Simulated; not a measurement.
Consider the following.

End structure of monolayer 1T PtSe2 under +6 % biaxial strain:

```xyz
3
Lattice="3.9732 0.0000 0.0000 -1.9866 3.4409 0.0000 0.0000 0.0000 22.0000" Properties=species:S:1:pos:R:3 pbc="T T T"
Pt     0.0000     0.0000    11.0000
Se     0.0000     2.2940    12.1881
Se     1.9866     1.1470     9.8119
```

Set-up: 3 atoms; mesh 6x6x1; 0.025 eV smearing; dipole correction on; single point; on the structure that PBE left under its start's symmetry; no spin, no spin-orbit, no U.

Task: Predict the highest filled level below the top vacuum level from HSE06, at the PBE geometry.

Result: 6.10 eV

Task: Give the gap of the slab on its k-mesh at the level HSE06, at the PBE geometry.

Result: 1.75 eV
